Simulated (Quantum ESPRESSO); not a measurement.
A user runs Quantum ESPRESSO on ZnGa₂O₄ (Fd-3m, 14 atoms in the cell) and asks whether the run is sound. The aim is a self-consistent single point with DFT, PBE, plane waves, PseudoDojo standard norm-conserving (PBE) pseudopotentials.

Cell that was meant: a = 5.7918 Å, b = 5.7918 Å, c = 5.7918 Å, α = 60.00°, β = 60.00°, γ = 60.00°.

Part of the input:

```fortran
 ibrav = 0
 nat = 14
 ntyp = 3
 ecutwfc = 42
 occupations = 'smearing'
 smearing = 'gauss'
 degauss = 0.00147
```

Output (repeated stretches shortened):

```
     Message from routine setup:
     using ibrav=0 with symmetry is DISCOURAGED, use correct ibrav instead
     G-vector sticks info
   [... lines left out ...]
        k(    1) = (   0.0000000   0.0000000   0.0000000), wk =   0.0058309
        k(    2) = (   0.1010153   0.1010153  -0.1010153), wk =   0.0466472
        k(    3) = (   0.2020305   0.2020305  -0.2020305), wk =   0.0466472
   [... 17 lines left out ...]

     Dense  grid:    34327 G-vectors     FFT dimensions: (  48,  48,  48)

     Initial potential from superposition of free atoms

     starting charge     139.9890, renormalised to     140.0000

     negative rho (up, down):  7.600E-04 0.000E+00
     Self-consistent Calculation

     iteration #  1     ecut=    42.00 Ry     beta= 0.40

     negative rho (up, down):  4.534E-04 0.000E+00

     total energy              =   -1698.95996852 Ry
     estimated scf accuracy    <       5.01434736 Ry

     iteration #  2     ecut=    42.00 Ry     beta= 0.40

     negative rho (up, down):  2.661E-04 0.000E+00

     total energy              =   -1699.73265171 Ry
     estimated scf accuracy    <       0.42735087 Ry

     iteration #  3     ecut=    42.00 Ry     beta= 0.40

     negative rho (up, down):  8.406E-05 0.000E+00

     total energy              =   -1699.74033982 Ry
     estimated scf accuracy    <       0.08934069 Ry

   [... 7 blocks of this kind left out ...]

     iteration # 11     ecut=    42.00 Ry     beta= 0.40

     total energy              =   -1699.74718664 Ry
     estimated scf accuracy    <          2.0E-10 Ry

     iteration # 12     ecut=    42.00 Ry     beta= 0.40
     End of self-consistent calculation

     the Fermi energy is    12.8491 ev

!    total energy              =   -1699.74718664 Ry
     estimated scf accuracy    <          1.5E-11 Ry
     smearing contrib. (-TS)   =      -0.00000000 Ry
     internal energy E=F+TS    =   -1699.74718664 Ry

     convergence has been achieved in  12 iterations

     Forces acting on atoms (cartesian axes, Ry/au):

     atom    1 type  1   force =     0.00000000    0.00000000    0.00000000
     atom    2 type  1   force =     0.00000000    0.00000000    0.00000000
     atom    3 type  2   force =    -0.00000000    0.00000000   -0.00000000
     atom    4 type  2   force =     0.00000000   -0.00000000   -0.00000000
   [... lines left out ...]

     Total force =     0.109237     Total SCF correction =     0.000006

          total   stress  (Ry/bohr**3)                   (kbar)     P=    -8849.46
  -0.06015741   0.00000000  -0.00000000        -8849.46        0.00       -0.00
   0.00000000  -0.06015741   0.00000000            0.00    -8849.46        0.00
  -0.00000000   0.00000000  -0.06015741           -0.00        0.00    -8849.46

   JOB DONE.
```

Question: Can these results be used? Check the input.

Answer: The run is not sound. The fault is an energy in the wrong unit. A bare number is read in the key's own unit, and eV, Ry (13.6 eV) and Ha (27.2 eV) lie far apart, so the setting ends up far from the one that was meant. To fix it, convert the value to the unit that the key expects. The run converged in 12 iterations without an error; against the sound input the free energy rises by 12.9 eV/atom, the pressure goes from 19.91 to -884.9 GPa, the largest force goes from 0.688 to 0.993 eV/Å and the gap on the mesh goes from 3.066 to 2.729 eV. The full log also holds: “c_bands:  2 eigenvalues not converged”.

The sound input it was made from differs as follows (other fixes are possible):
```diff
- ecutwfc = 42
+ ecutwfc = 85
```

With that input, the run converged in 13 iterations: free energy E − TS -23306.9473 eV; top of the valence band (on the code's own zero) 10.57 eV; gap on the k-point mesh 3.07 eV; pressure 19.91 GPa; largest force (vector length) 0.688 eV/Å (DFT, PBE, plane waves, PseudoDojo standard norm-conserving (PBE) pseudopotentials).

On the sound input: the starting cell has typed, rounded lattice constants, without a prior relaxation at this level. Its lattice was rescaled by a random factor within 2.5 % of one. With a pressure of about 20 GPa the cell is away from its equilibrium volume at this level.
